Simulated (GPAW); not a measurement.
**A self-consistent single point of HfO2 (I4mm, 3 atoms in the cell) with GPAW**

Level of theory: PBE, GPAW PAW datasets PBE (gpaw-data 1.0.1) (plane waves; GPAW).

The input file:

```python
from ase import Atoms
from ase.units import GPa
from gpaw import GPAW

atoms = Atoms(['Hf', 'O', 'O'],
              cell=[[0.000000, 2.532380, 2.532380],
                    [2.532380, 0.000000, 2.532380],
                    [2.532380, 2.532380, 0.000000]],
              scaled_positions=[[0.009872, 0.009872, -0.009872],
                                [0.250000, 0.250000, 0.250000],
                                [0.750000, 0.750000, 0.750000]],
              pbc=True)

calc = GPAW(mode={'name': 'pw', 'ecut': 950},
            xc='PBE',
            kpts={'size': (4, 4, 4), 'gamma': True},
            occupations={'name': 'fermi-dirac', 'width': 0.02},
            nbands=-4,
            convergence={'bands': -2},
            symmetry={'symmorphic': False, 'tolerance': 0.0005},
            maxiter=120,
            txt='-')

atoms.calc = calc

energy = atoms.get_potential_energy()
print('Energy (eV):', round(energy, 6))
forces = atoms.get_forces()
print('Forces (eV/Ang):')
print(forces.round(5))
stress = atoms.get_stress()
print('Stress (GPa, Voigt):', (stress / GPa).round(4))
```

Output (repeated stretches shortened):

```
Input parameters:
  convergence: {bands: -2}
  kpts: {gamma: True,
         size: (4, 4, 4)}
  maxiter: 120
  mode: {ecut: 950,
         name: pw}
  nbands: -4
  occupations: {name: fermi-dirac,
                width: 0.02}
  symmetry: {symmorphic: False,
             tolerance: 0.0005}
  xc: PBE

species:
  Hf:
    name: Hafnium
    Z: 72.0
    valence: 12
    core: 60
    charge: 0.0
    file: Hf.PBE.gz

    # Using partial waves for Hf as LCAO basis

  O:
    name: Oxygen
    Z: 8.0
    valence: 6
    core: 2
    charge: 0.0
    file: O.PBE.gz

    # Using partial waves for O as LCAO basis

Reference energy: -413967.819878  # eV

Spin-paired calculation

Convergence criteria:
 Maximum [total energy] change in last 3 cyles: 0.0005 eV / valence electron
 Maximum integral of absolute [dens]ity change: 0.0001 electrons / valence electron
 Maximum integral of absolute [eigenst]ate change: 4e-08 eV^2 / valence electron
 Maximum number of scf [iter]ations: 120

Symmetries present (total): 8
Symmetries with fractional translations: 0
64 k-points: 4 x 4 x 4 Monkhorst-Pack grid + [1/8,1/8,1/8]
13 k-points in the irreducible part of the Brillouin zone
       k-points in crystal coordinates                weights
   0:     0.00000000    0.00000000    0.00000000          1/64
   1:     0.25000000   -0.25000000    0.50000000          2/64
   2:     0.25000000    0.00000000    0.25000000          4/64
   [... 7 lines left out ...]
          ...
  12:     0.50000000    0.50000000    0.50000000          4/64

Wave functions: Plane wave expansion
  Cutoff energy: 950.000 eV
  Number of coefficients (min, max): 2109, 2200
  Pulay-stress correction: 0.000000 eV/Ang^3 (de/decut=0.000000)

Occupation numbers: Fermi-Dirac:
  width: 0.0200  # eV

Eigensolver

Densities:
  Coarse grid: 27*27*27 grid
  Fine grid: 54*54*54 grid
  Total Charge: 0.000000

Density mixing:
  Method: separate
  Backend: pulay
  Linear mixing parameter: 0.05
  old densities: 5
  Damping of long wavelength oscillations: 50

Hamiltonian:
  XC and Coulomb potentials evaluated on a 54*54*54 grid
  External potential:
    NoExternalPotential

XC parameters: PBE with 2 nearest neighbor stencil

Number of atoms: 3
Number of atomic orbitals: 21
Number of bands in calculation: 16
Number of valence electrons: 24
Bands to converge: 14

Density initialized from atomic densities
  16 bands from LCAO basis set

Atomic positions and initial magnetic moments

Positions:
   0 Hf     0.000000    0.000000    0.049999    ( 0.0000,  0.0000,  0.0000)
   1 O      1.266190    1.266190    1.266190    ( 0.0000,  0.0000,  0.0000)
   2 O      3.798570    3.798570    3.798570    ( 0.0000,  0.0000,  0.0000)

Unit cell:
           periodic     x           y           z      points  spacing
  1. axis:    yes    0.000000    2.532380    2.532380    27     0.1083
  2. axis:    yes    2.532380    0.000000    2.532380    27     0.1083
  3. axis:    yes    2.532380    2.532380    0.000000    27     0.1083

  Lengths:   3.581326   3.581326   3.581326
  Angles:   60.000000  60.000000  60.000000

Effective grid spacing dv^(1/3) = 0.1182

     iter     time        total  log10-change:
                         energy   eigst   dens
iter:   1 --:--:--   -32.163075   +0.57
iter:   2 --:--:--   -31.056258   -0.59  -0.88
iter:   3 --:--:--   -27.979387   +0.31  -0.93
iter:   4 --:--:--   -28.120309   -0.67  -1.32
iter:   5 --:--:--   -28.169260   -1.15  -1.40
iter:   6 --:--:--   -28.197814   -0.46  -1.74
iter:   7 --:--:--   -28.216426   -1.17  -1.85
iter:   8 --:--:--   -28.162506   -2.12  -1.79
iter:   9 --:--:--   -28.130613   -2.36  -1.92
iter:  10 --:--:--   -28.126020   -2.86  -2.04
iter:  11 --:--:--   -28.126158c  -3.58  -2.09
iter:  12 --:--:--   -28.107090   -1.62  -2.10
iter:  13 --:--:--   -28.107091   -2.68  -2.80
iter:  14 --:--:--   -28.107185c  -3.64  -3.18
iter:  15 --:--:--   -28.107390c  -4.28  -3.45
iter:  16 --:--:--   -28.107377c  -5.28  -3.10
iter:  17 --:--:--   -28.107574c  -3.04  -3.10
iter:  18 --:--:--   -28.107165c  -4.13  -2.95
iter:  19 --:--:--   -28.107419c  -3.65  -3.63
iter:  20 --:--:--   -28.107241c  -5.05  -3.11
iter:  21 --:--:--   -28.107173c  -4.18  -3.29
iter:  22 --:--:--   -28.107172c  -5.18  -3.98
iter:  23 --:--:--   -28.107172c  -6.13  -4.35c
iter:  24 --:--:--   -28.107173c  -5.96  -4.66c
iter:  25 --:--:--   -28.107172c  -6.46  -4.27c
iter:  26 --:--:--   -28.107172c  -6.95  -5.13c
iter:  27 --:--:--   -28.107173c  -6.12  -5.22c
iter:  28 --:--:--   -28.107172c  -6.95  -4.29c
iter:  29 --:--:--   -28.107172c  -6.81  -4.78c
iter:  30 --:--:--   -28.107172c  -7.89c -5.50c

Converged after 30 iterations.

Dipole moment: (0.000000, 0.000000, -0.894285) |e|*Ang

Energy contributions relative to reference atoms: (reference = -413967.819878)

Kinetic:        +26.532417
Potential:      -29.749202
External:        +0.000000
XC:             -25.201646
Entropy (-ST):   -0.000000
Local:           +0.311259
SIC:             +0.000000
--------------------------
Free energy:    -28.107172
Extrapolated:   -28.107172

Showing only first 2 kpts
 Kpt  Band  Eigenvalues  Occupancy
  0    10      7.87394    2.00000
  0    11      7.87394    2.00000
  0    12     12.37025    0.00000
  0    13     12.42778    0.00000

  1    10      7.05107    2.00000
  1    11      8.30145    2.00000
  1    12     13.22974    0.00000
  1    13     13.75583    0.00000

Fermi level: 9.42539

Gap: 3.808 eV
Transition (v -> c):
  (s=0, k=6, n=11, [0.50, 0.00, 0.50]) -> (s=0, k=6, n=12, [0.50, 0.00, 0.50])
No difference between direct/indirect transitions
Energy (eV): -28.107172

Forces in eV/Ang:
  0 Hf    0.00000    0.00000   -0.33516
  1 O    -0.00000    0.00000    0.16753
  2 O     0.00000   -0.00000    0.16753

Stress tensor:
    -0.032617     0.000000     0.000000
     0.000000    -0.032617     0.000000
     0.000000     0.000000    -0.032392
Stress (GPa, Voigt): [-5.2258 -5.2258 -5.1898  0.      0.      0.    ]
```

The run converged in 30 iterations. GPAW prints stress with tension positive.

At such cutoffs GPAW's stress carries a finite-basis (Pulay) error, which enters relaxed cells too; its log prints stress with tension positive.

The starting cell has typed, rounded lattice constants, without a prior relaxation at this level. Its lattice was rescaled by up to half a per cent. One atom was moved a little off its site on purpose. Spin-orbit coupling is off.

Cost on one core of a shared machine: roughly 30 s.
